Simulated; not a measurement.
**The (111) surface of fcc Au in its 1x1 cell (the real clean face reconstructs), outermost plane spacing 2.40 Å in the ideal cut**

All values below come from PBE (plane waves to 420 eV, PAW).

Slab: 4 atoms, 7.2 Å thick at the start (thin: gaps and levels are the slab's own); k 15x15x1, smearing 0.1 eV, dipole-corrected; all atoms relaxed; symmetry of the start imposed; no spin, no spin-orbit, no U.

The surface energy (mean of both faces) is 0.74 J/m². The surface energy before relaxation comes out as 0.74 J/m². The work function of the top face comes out as 5.21 eV and the energy released by relaxation is 0.002 eV. The cost is roughly 21 core-seconds.
